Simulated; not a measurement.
What uniaxial strain ε_zz = −3.00 % does to Pt

Consider Pt in the fcc (Cu type) structure (space group Fm-3m, No. 225; a = 3.972 Å; relaxed with 0.1 eV smearing). Axes: x, y, z lie along the cube axes.

Modification: uniaxial strain ε_zz = −3.00 %, all other strain components held at zero, atoms relaxed at fixed cell.

The values are results of PBE (PAW, scalar-relativistic without spin-orbit coupling), not measurements. Settings: 28×28×28 k-points, 0.1 eV Fermi–Dirac smearing.

```tsv
quantity	base	changed	shift
volume per atom	15.67 Å³	15.20 Å³	-0.47 Å³
space group	Fm-3m (No. 225)	I4/mmm (No. 139)	–
shortest interatomic distance	2.809 Å	2.767 Å	-0.042 Å
energy relative to the base (free energy F)	0 meV/atom	+14 meV/atom	+14 meV/atom
band gap	zero	zero	–
stress (xx, yy, zz, yz, xz, xy; compression positive)	–	(7.3, 7.3, 10.1, 0.0, 0.0, 0.0) GPa	–
```

Cost of the whole job for the changed cell (relaxation, final SCF and bands): around 30 core-seconds (rough).

Whether these cells are dynamically stable was not tested. All final runs are without spin polarisation.
